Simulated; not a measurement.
The complex C on the N site + 1 H in metastable zinc-blende AlN (H bonded to a nearby N on its antibonding side, not to C; other positions of H aren't compared here) and its isolated parts, with the Fermi level 1.70 eV above the valence-band maximum, each in its stable bound charge state.

Method: PBE, PAW (plane waves to 420 eV). Cell and caveats: 64-site cell; 2×2×2 shifted k-points; host gap 3.31 eV; charged states image-corrected; energies good to tenths of an eV; flagged in the runs: for all three defects a doubtful potential alignment, and for the H interstitial a strain field that reaches the edge of the cell.

| defect | charge | E_f, elements as references (eV) |
|---|---|---|
| C on the N site | −1 | 4.16 |
| H interstitial started on N | +1 | 1.33 |
| C on the N site + 1 H [the N site; H antibonding at the neighbour] | 0 | 4.97 |

Binding energy, the parts less the complex: 4.16 + 1.33 − (4.97) = 0.52 eV, bound.
